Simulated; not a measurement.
Worked example: self-consistent single point of InAs (R3m, 2 atoms in the cell) in the unnamed code.

Method: LDA (PW92), harder PAW files (source: dft) made with PBE (plane waves; the unnamed code).

The change in words: lattice scaled by 0.98; basis.ecutwfc: 30.9 Ry → 62.5 Ry; hamiltonian.pseudopotentials: {kind: paw} (the program's default PAW files) → {kind: paw, source: dft}. Reference geometry:
```xyz
2
Lattice="0.0000 3.0209 3.0209 3.0209 0.0000 3.0209 3.0209 3.0209 0.0000" Properties=species:S:1:pos:R:3 pbc="T T T"
In     0.0289     0.0289     0.0289
As     1.5105     1.5105     1.5105
```

Reference input (self-consistent single point, DFT, LDA (PW92), plane waves, default PAW files made with PBE): basis.ecutwfc = 30.9 Ry; kpoints.mp_grid.grid = 7 7 7; hamiltonian.xc = lda; hamiltonian.pseudopotentials = {kind: paw} (the program's default PAW files); scf.occupations.method = fermi_dirac; scf.occupations.width = 0.0037 Ry. This run's input differs from it in these lines:

Unnamed-code input:
```diff
@@ -3,10 +3,10 @@
   lattice:
-    - [0.000000, 3.020910, 3.020910]
-    - [3.020910, 0.000000, 3.020910]
-    - [3.020910, 3.020910, 0.000000]
+    - [0.000000, 2.960492, 2.960492]
+    - [2.960492, 0.000000, 2.960492]
+    - [2.960492, 2.960492, 0.000000]
   atoms:
-    - { symbol: In, position_ang: [0.028868, 0.028868, 0.028868] }
-    - { symbol: As, position_ang: [1.510455, 1.510455, 1.510455] }
+    - { symbol: In, position_ang: [0.028290, 0.028290, 0.028290] }
+    - { symbol: As, position_ang: [1.480246, 1.480246, 1.480246] }
 basis:
-  ecutwfc: 30.9 Ry
+  ecutwfc: 62.5 Ry
 kpoints:
@@ -18,2 +18,3 @@
     kind: paw
+    source: dft
 scf:
```

Output (repeated stretches shortened):

```
SCF iter   1: F=—  HF=-13600.717889 eV  |F-HF|=—  |Δ(HF+E_count)|=         —  Δρ=3.63e-2  dr2=4.81e-1  ethr=3.10e-3  ⟨swp⟩=5.6  Hψ=4039  notcnv=0
all-band conjugate gradients solve this SCF's bands
preconditioner: auto → none
SCF iter   2: F=—  HF=-13600.548654 eV  |F-HF|=—  |Δ(HF+E_count)|=   1.69e-1  Δρ=1.35e-2  dr2=6.89e-2  ethr=1.33e-3  ⟨swp⟩=2.1  Hψ=1552  notcnv=0
SCF iter   3: F=—  HF=-13600.521808 eV  |F-HF|=—  |Δ(HF+E_count)|=   2.68e-2  Δρ=3.79e-3  dr2=4.27e-3  ethr=1.91e-4  ⟨swp⟩=2.7  Hψ=1606  notcnv=0
SCF iter   4: F=—  HF=-13600.520459 eV  |F-HF|=—  |Δ(HF+E_count)|=   1.35e-3  Δρ=7.94e-4  dr2=2.43e-4  ethr=1.19e-5  ⟨swp⟩=2.0  Hψ=1848  notcnv=0
SCF iter   5: F=—  HF=-13600.520387 eV  |F-HF|=—  |Δ(HF+E_count)|=   7.25e-5  Δρ=2.01e-4  dr2=9.03e-6  ethr=6.75e-7  ⟨swp⟩=2.0  Hψ=1365  notcnv=0
SCF iter   6: F=—  HF=-13600.520389 eV  |F-HF|=—  |Δ(HF+E_count)|=   2.13e-6  Δρ=5.12e-5  dr2=5.05e-7  ethr=2.51e-8  ⟨swp⟩=2.0  Hψ=1585  notcnv=0
SCF iter   7: F=-13600.520389 eV  HF=-13600.520389 eV  |F-HF|=6.02e-9  |Δ(HF+E_count)|=   1.07e-8  Δρ=1.65e-5  dr2=4.23e-8  ethr=2.78e-10  ⟨swp⟩=5.5  Hψ=4198  notcnv=0
SCF 1 converged in 7 iterations: F = -13600.520389 eV  dr2 = 4.23e-8
Free energy (F): -13600.520389 eV
Internal energy: -13600.519830 eV  (E = F + TS)
E sigma→0 (E₀):  -13600.520109 eV
Entropy (-TS):   -0.000559 eV (-0.279 meV/atom)
Fermi energy:    9.428927 eV
--- Forces (eV/Å), atoms counted from 1 ---
  atom   1  In    -0.27063166    -0.27063166    -0.27063166
  atom   2  As     0.27063277     0.27063277     0.27063277
--- Stress (GPa, compression-positive) ---
        3.706982       0.952218       0.952218
        0.952218       3.706982       0.952218
        0.952218       0.952218       3.706982
  P = ⅓ Tr σ = 3.7070 GPa (37.070 kbar)
  The stress holds the Pulay correction. Without it, at fixed plane waves, as pw.x and ABINIT print it: P = 3.7010 GPa
```

The run converged in 7 iterations. Against the reference run the pressure goes from -0.38 to 3.71 GPa and the largest force goes from 0.407 to 0.469 eV/Å.

The starting cell has typed, rounded lattice constants, without a prior relaxation at this level. Its lattice was rescaled by up to half a per cent. One atom was moved a little off its site on purpose. For this run, on top of that: lattice scaled by 0.98. The unnamed code's pressure includes its estimate of the finite-basis (Pulay) stress. The run gives no clean gap (levels at the Fermi energy touch, overlap or are partly filled at this smearing), which alone does not show that the compound is a metal.
